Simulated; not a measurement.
Start of a relaxation of NbP (0 0 1) on silicon (0 0 1) (film strained to the substrate, started from cuts of the bulks and a machine-learned relaxation; slabs Si48 and Nb20P20, which can lie off the formulas), prepared with a machine-learned potential:

```xyz
88
Lattice="7.7357 0.0000 0.0391 0.0000 7.7357 0.0113 0.1595 3.2711 27.7179" Properties=species:S:1:pos:R:3 pbc="T T T"
Si    -0.0702     7.5844     0.7183
Si     3.9666     8.0627     1.6328
Si     0.0810     4.0043     1.7606
Si     3.9951     4.0522     1.8361
Si     1.7483     8.7822     1.3999
Si     4.7839     6.1487     0.4008
Si     1.9038     4.6637     0.5143
Si     6.0588     3.1151     0.5866
Si     6.0278     2.1167     4.4731
Si     2.1519     2.1788     4.5682
Si     5.9188     6.0355     4.4040
Si     1.9876     6.0729     4.3253
Si     0.3726     2.1253     3.1047
Si     4.0621     2.1398     3.1813
Si    -0.0052     6.1004     2.8090
Si     4.0025     6.0746     3.0438
Si     0.0853     7.9217     7.1797
Si     3.9608     7.9181     7.1932
Si     0.0786     4.0812     7.1690
Si     3.9607     4.0785     7.1786
Si     2.0319     7.9203     5.8235
Si     5.9146     7.9246     5.8307
Si     2.0236     4.1551     5.8125
Si     5.9131     4.0821     5.8040
Si     5.8566     2.1185     9.9337
Si     1.9899     2.1125     9.8986
Si     5.8529     5.9825     9.9493
Si     1.9885     5.9865     9.9086
Si     0.0657     2.1256     8.5272
Si     3.9373     2.1243     8.5432
Si     0.0567     5.9948     8.5487
Si     3.9402     5.9909     8.5640
Si     0.0338     7.8603    12.6459
Si     3.8938     7.9646    12.6704
Si     0.0670     4.0072    12.6353
Si     3.8599     4.0910    12.6594
Si     1.9739     7.9132    11.2808
Si     5.8392     7.9167    11.3138
Si     1.9729     4.0459    11.2560
Si     5.8389     4.0455    11.3167
Si     5.7481     2.3662    15.2136
Si     1.8065     2.0214    15.4752
Si     5.8859     5.7065    15.2708
Si     2.0754     6.1308    15.4779
Si    -0.0053     2.0520    13.9884
Si     3.7574     2.1732    14.0366
Si     0.1275     5.9196    14.0273
Si     3.9204     6.0419    14.0326
Nb     4.9244     5.6444    24.4603
Nb     6.4874    10.3058    24.4858
Nb     1.8126     4.0828    24.4678
Nb     3.3864     8.7469    24.4578
Nb     0.2938     7.1903    24.4318
Nb     4.1684     7.1755    27.0116
Nb     5.6710     4.0730    27.2350
Nb     0.9496     5.6822    27.2205
Nb     2.5758    10.2872    27.2177
Nb     7.2793     8.6660    27.2503
P      5.7498     7.9935    25.2885
P      7.2242     4.8624    25.3807
P      2.5455     6.3701    25.3232
P      4.1374     3.3385    25.3681
P      1.0526     9.5092    25.3508
P      6.5300     6.4239    17.1979
P      0.9575     3.4527    17.0574
P      2.7646     4.7172    17.1351
P      5.2201     9.6813    17.2589
P      1.9785     7.9501    16.8056
Nb     5.7693     7.9778    18.9637
Nb     7.3434     4.8705    18.9659
Nb     2.6432     6.4762    18.9525
Nb     4.1713     3.4007    18.9576
Nb     1.1710     9.5009    18.9276
Nb     6.5118     6.4309    21.6817
Nb     0.3238     3.3340    21.6766
Nb     3.4187     4.8979    21.6910
Nb     4.9789     9.5475    21.6819
Nb     1.8792     7.9874    21.6726
P      4.9657     5.6629    19.8105
P      6.5588     2.5768    19.8107
P      1.8738     4.1172    19.8509
P      3.4458     8.7897    19.8213
P      0.3513     7.2025    19.8036
P      4.1860     7.2146    22.5819
P      5.7308     4.1194    22.5911
P      1.0866     5.6529    22.5712
P      2.6439     2.5666    22.5822
P      7.2832     8.7548    22.5977
```

Method: PBE (plane waves to 420 eV, PAW). Scalar-relativistic, without spin–orbit coupling; the runs are not spin-polarised. Its k-point mesh 4×4×1, Fermi–Dirac width 0.05 eV.

Held fixed: cell quantities a, b, gamma; free forces relaxed under 0.04 eV/Å.

Problem. What does it relax into, and how much energy is released?

Solution. The energy falls by 4.056 eV, and the end has space group P1.

```xyz
88
Lattice="7.7342 0.0010 -0.1609 0.0005 7.7355 0.0685 -0.5571 3.4758 27.8004" Properties=species:S:1:pos:R:3 pbc="T T T"
Si    -0.2805     7.5394     0.8776
Si     3.9774     7.9856     1.6361
Si    -0.1238     4.1186     1.9733
Si     3.8520     4.1151     1.8270
Si     1.7093     8.8112     1.4777
Si     4.4410     6.1935    -0.5182
Si     1.5674     4.6431     0.3883
Si     5.8988     3.1294     0.3614
Si     6.0390     2.0930     4.3088
Si     2.1655     2.2796     4.6061
Si     5.9038     6.0798     4.3997
Si     1.9617     6.1753     4.3679
Si     0.3399     2.1331     3.1431
Si     3.9830     2.1439     3.1046
Si    -0.0626     6.2655     2.9998
Si     3.9483     6.1055     3.0846
Si     0.1872     7.9787     7.2832
Si     4.0661     7.9809     7.1982
Si     0.2051     4.1406     7.2457
Si     4.0920     4.1555     7.1035
Si     2.0877     8.0029     5.8887
Si     5.9672     7.9636     5.8084
Si     2.0917     4.2705     5.8293
Si     6.0225     4.0869     5.6797
Si     6.0680     2.1820     9.7989
Si     2.2117     2.1475     9.8861
Si     6.0492     6.0244     9.9040
Si     2.1921     6.0692     9.9452
Si     0.2449     2.1734     8.5701
Si     4.0979     2.1978     8.4636
Si     0.2108     6.0597     8.6480
Si     4.1179     6.0412     8.5475
Si     0.2470     7.9430    12.7311
Si     4.2131     8.0167    12.7293
Si     0.3972     4.0269    12.6935
Si     4.1428     4.0892    12.5374
Si     2.2260     7.9828    11.3882
Si     6.0494     7.9796    11.2292
Si     2.2171     4.0879    11.2084
Si     6.1193     4.0617    11.2379
Si     6.1086     2.9981    15.2145
Si     2.2353     1.8557    15.3894
Si     6.3089     5.4552    15.2281
Si     2.4919     6.1028    15.2793
Si     0.2562     2.0922    14.1014
Si     4.1775     2.2646    14.0286
Si     0.4420     5.9766    14.0391
Si     4.3849     5.9694    13.9328
Nb     3.8650     5.8085    24.4142
Nb     5.3999    10.4708    24.4556
Nb     0.7673     4.2774    24.4788
Nb     2.3293     8.9230    24.5061
Nb    -0.7385     7.3639    24.5395
Nb     3.1706     7.3000    27.1162
Nb     4.7713     4.2667    27.1753
Nb    -0.0532     5.8418    27.3204
Nb     1.5167    10.5695    27.3453
Nb     6.3014     8.8202    27.1403
P      4.6981     8.1022    25.2694
P      6.2238     5.0410    25.2725
P      1.5342     6.5395    25.4063
P      3.0819     3.5558    25.3567
P      0.0302     9.6890    25.4695
P      6.5611     6.7255    17.1425
P      1.3307     2.9202    17.1255
P      1.9510     4.9594    17.1193
P      5.4764    10.5227    17.5064
P      2.6788     7.7941    16.7873
Nb     4.6290     8.2472    18.7320
Nb     6.0372     5.0156    18.8982
Nb     1.2269     6.7344    18.7570
Nb     3.1344     3.4951    18.8699
Nb    -0.1582     9.7983    19.0872
Nb     5.3473     6.6185    21.5929
Nb    -0.7927     3.5361    21.7619
Nb     2.2701     5.0872    21.6162
Nb     3.7906     9.6726    21.7371
Nb     0.7348     8.1887    21.7337
P      3.7995     5.8859    19.6814
P      5.3144     2.6743    19.8994
P      0.6448     4.3552    19.8211
P      2.2694     8.9332    19.7748
P     -0.8707     7.4817    19.9066
P      3.0439     7.3605    22.5759
P      4.6014     4.2905    22.5119
P     -0.0273     5.8585    22.6137
P      1.5268     2.7590    22.5754
P      6.1633     8.9353    22.5540
```
